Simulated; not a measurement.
## What uniaxial strain ε_xx = +1.02 % does to Mg2FeH6

Consider Mg2FeH6 (space group Fm-3m, No. 225; a = 6.3440 Å; non-magnetic). Axes: x, y, z lie along the cube axes.

Now apply this change: the cell is stretched by 1.02 % along x with no lateral relaxation; the atoms relax in the strained cell.

Calculations: PBEsol (PAW; 420 eV plane waves; without spin-orbit coupling). Settings: 9×9×9 k-points, 0.05 eV Fermi–Dirac smearing.

Volume per atom: 7.16 Å³ (base 7.09 Å³)
Shortest interatomic distance: 1.552 Å (base 1.550 Å)
Energy relative to the base (free energy F): +0.4 meV/atom
Pressure (mean of the normal stresses, compression positive): -0.83 GPa (base 0.01 GPa)
Band gap: 1.77 eV (base 1.80 eV)
Gap character: direct at X
Electron mass: 2.7 mₑ along k, 0.64 mₑ across (at X) (base 2.9 mₑ along k, 0.64 mₑ across (at X))
Largest internal atomic displacement: 0.014 Å
Stress (xx, yy, zz, yz, xz, xy; compression positive): (-1.72, -0.39, -0.39, 0.00, 0.00, 0.00) GPa

Final structure:

```
CELL_PARAMETERS angstrom
      0.00000     3.17202     3.17202
      3.20438     0.00000     3.17202
      3.20438     3.17202     0.00000
ATOMIC_POSITIONS crystal
  Mg 0.25000 0.25000 0.25000
  Mg 0.75000 0.75000 0.75000
  Fe 0.00000 0.00000 0.00000
  H  0.75541 0.24459 0.75541
  H  0.24459 0.75541 0.24459
  H  0.75776 0.24224 0.24224
  H  0.24224 0.75776 0.75776
  H  0.75541 0.75541 0.24459
  H  0.24459 0.24459 0.75541
```

Cost of the whole job for the changed cell (relaxation, final SCF and bands): roughly 40 core-seconds.

Effective masses come from finite differences of ±0.01 Å⁻¹. Along k means along the line from Γ to the band edge. Stability against distortions was not tested. Seeded moments were not kept for the base. The final runs are not spin-polarised. Labels are those of the standard path for the cell's own space group.
